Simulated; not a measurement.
Take Au in the fcc (Cu type) structure (space group Fm-3m, No. 225; a = 4.0830 Å; relaxed with 0.1 eV smearing) as the base. Axes: x, y, z lie along the cube axes.

All numbers come from PBEsol (plane waves to 420 eV, PAW, without spin-orbit coupling).

A first run, uniaxial strain ε_yy = −2.44 %, gives secant values C11 ≈ 210 GPa and C12 ≈ 180 GPa from its stress. A second run applies biaxial strain −2.58 %, plane normal [001].

Question: What does linear elasticity predict for −ε⊥/ε∥ in the second run, and what does the run give?

Answer: Linear elasticity: 2 C12/C11 = 1.71. The run gives 1.70; any difference comes from nonlinear terms at these strains and numerical noise.

Relaxations keep the symmetry of their start, so a distortion to a lower symmetry or another phase is not found.

The program is a code for electronic structure.
